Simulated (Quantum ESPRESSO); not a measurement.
Quantum ESPRESSO run on Mg₂Pd (I4/mmm, 3 atoms in the cell): self-consistent single point

Computed with LDA (PZ), GBRV 1.5 ultrasoft (LDA) pseudopotentials (plane waves; Quantum ESPRESSO 7.5).

Input:

```fortran
&CONTROL
  calculation = 'scf'
  prefix = 'run'
  outdir = './work'
  pseudo_dir = './'
  tprnfor = .true.
  tstress = .true.
/
&SYSTEM
  ibrav = 7
  A = 3.216074000
  C = 10.005636000
  nat = 3
  ntyp = 2
  ecutwfc = 40
  ecutrho = 320
  occupations = 'smearing'
  smearing = 'fermi-dirac'
  degauss = 0.0073499
/
&ELECTRONS
  conv_thr = 1.0d-10
/
ATOMIC_SPECIES
Mg    24.3050  mg_lda_v1.4.uspp.F.UPF
Pd   106.4200  pd_lda_v1.4.uspp.F.UPF
ATOMIC_POSITIONS {crystal}
Mg    0.000000000    0.647220000    0.647220000
Mg    0.000000000    0.352780000    0.352780000
Pd    0.000000000    0.000000000    0.000000000
K_POINTS {automatic}
12 12 12  0 0 0
```

Log, with long lists cut:

```
     G-vector sticks info
     --------------------
     sticks:   dense  smooth     PW     G-vecs:    dense   smooth      PW
     Sum        1545     767    287                33821    11927    2727

     bravais-lattice index     =            7
     lattice parameter (alat)  =       6.0775  a.u.
     unit-cell volume          =     349.1913 (a.u.)^3
     number of atoms/cell      =            3
     number of atomic types    =            2
     number of electrons       =        36.00
     number of Kohn-Sham states=           22
     kinetic-energy cutoff     =      40.0000  Ry
     charge density cutoff     =     320.0000  Ry
     scf convergence threshold =      1.0E-10
     mixing beta               =       0.7000
     number of iterations used =            8  plain     mixing
     Exchange-correlation=  SLA  PZ   NOGX NOGC
                           (   1   1   0   0   0   0   0)

     crystal axes: (cart. coord. in units of alat)
               a(1) = (   0.500000  -0.500000   1.555567 )
               a(2) = (   0.500000   0.500000   1.555567 )
               a(3) = (  -0.500000  -0.500000   1.555567 )

     reciprocal axes: (cart. coord. in units 2 pi/alat)
               b(1) = (  1.000000 -1.000000  0.000000 )
               b(2) = (  0.000000  1.000000  0.321426 )
               b(3) = ( -1.000000  0.000000  0.321426 )

     ./mg_lda_v1.4.uspp.F.UPF
     Pseudo is Ultrasoft, Zval = 10.0
     Using radial grid of  821 points,  7 beta functions with:
     Q(r) pseudized with  8 coefficients,  rinner =    1.200   1.200   1.200
                                                       1.200   1.200

     ./pd_lda_v1.4.uspp.F.UPF
     Pseudo is Ultrasoft + core correction, Zval = 16.0
     Using radial grid of  887 points,  6 beta functions with:
     Q(r) pseudized with  8 coefficients,  rinner =    1.130   1.130   1.130
                                                       1.130   1.130

     atomic species   valence    mass     pseudopotential
     Mg               10.00    24.30500     Mg( 1.00)
     Pd               16.00   106.42000     Pd( 1.00)

     16 Sym. Ops., with inversion, found

   Cartesian axes

     site n.     atom                  positions (alat units)
         1        Mg     tau(   1) = (   0.0000000   0.0000000   2.0135879  )
         2        Mg     tau(   2) = (   0.0000000   0.0000000   1.0975457  )
         3        Pd     tau(   3) = (   0.0000000   0.0000000   0.0000000  )

     number of k points=   163  Fermi-Dirac smearing, width (Ry)=  0.0073

     Number of k-points >= 100: set verbosity='high' to print them.

     Dense  grid:    33821 G-vectors     FFT dimensions: (  60,  60,  60)

     Smooth grid:    11927 G-vectors     FFT dimensions: (  45,  45,  45)

     Initial potential from superposition of free atoms

     starting charge      34.8996, renormalised to      36.0000

     negative rho (up, down):  7.308E-02 0.000E+00

     Self-consistent Calculation

     iteration #  1     ecut=    40.00 Ry     beta= 0.70
     Davidson diagonalization with overlap
     ethr =  1.00E-02,  avg # of iterations =  5.0

     negative rho (up, down):  7.073E-02 0.000E+00

     total energy              =    -446.33664920 Ry
     estimated scf accuracy    <       4.26278985 Ry

     iteration #  2     ecut=    40.00 Ry     beta= 0.70
     Davidson diagonalization with overlap
     ethr =  1.00E-02,  avg # of iterations =  2.2

     negative rho (up, down):  7.408E-02 0.000E+00

     total energy              =    -448.16384862 Ry
     estimated scf accuracy    <       9.60419996 Ry

     iteration #  3     ecut=    40.00 Ry     beta= 0.70
     Davidson diagonalization with overlap
     ethr =  1.00E-02,  avg # of iterations =  2.1

     negative rho (up, down):  7.427E-02 0.000E+00

     total energy              =    -448.93656605 Ry
     estimated scf accuracy    <       0.65448492 Ry

   [... 7 blocks of this kind left out ...]

     iteration # 11     ecut=    40.00 Ry     beta= 0.70
     Davidson diagonalization with overlap
     ethr =  5.95E-11,  avg # of iterations =  1.5

     negative rho (up, down):  7.394E-02 0.000E+00

     total energy              =    -449.03955100 Ry
     estimated scf accuracy    <          1.1E-09 Ry

     iteration # 12     ecut=    40.00 Ry     beta= 0.70
     Davidson diagonalization with overlap
     ethr =  3.01E-12,  avg # of iterations =  2.1

     negative rho (up, down):  7.394E-02 0.000E+00

     End of self-consistent calculation

     Number of k-points >= 100: set verbosity='high' to print the bands.

     the Fermi energy is    10.1489 ev

!    total energy              =    -449.03955100 Ry
     estimated scf accuracy    <          8.0E-13 Ry
     smearing contrib. (-TS)   =      -0.00228002 Ry
     internal energy E=F+TS    =    -449.03727098 Ry

     The total energy is F=E-TS. E is the sum of the following terms:
     one-electron contribution =    -271.73895234 Ry
     hartree contribution      =     143.47541027 Ry
     xc contribution           =     -64.12150871 Ry
     ewald contribution        =    -256.65222021 Ry

     convergence has been achieved in  12 iterations

     negative rho (up, down):  7.394E-02 0.000E+00

     Forces acting on atoms (cartesian axes, Ry/au):

     atom    1 type  1   force =    -0.00000000    0.00000000   -0.00543075
     atom    2 type  1   force =     0.00000000    0.00000000    0.00543075
     atom    3 type  2   force =     0.00000000    0.00000000   -0.00000000

     Total force =     0.007680     Total SCF correction =     0.000003

     negative rho (up, down):  7.394E-02 0.000E+00
          total   stress  (Ry/bohr**3)                   (kbar)     P=      -19.67
  -0.00013334  -0.00000000  -0.00000000          -19.62       -0.00       -0.00
  -0.00000000  -0.00013334   0.00000000           -0.00      -19.62        0.00
  -0.00000000   0.00000000  -0.00013453           -0.00        0.00      -19.79

   JOB DONE.
```

The run converged in 12 iterations.

The starting cell comes from a database of computed structures (which also holds hypothetical and non-ambient phases and stackings), without a prior relaxation at this level. Its lattice was rescaled by a random factor within 2.5 % of one. Spin polarisation is off.

Cost on one core of a shared machine: roughly 6 min.
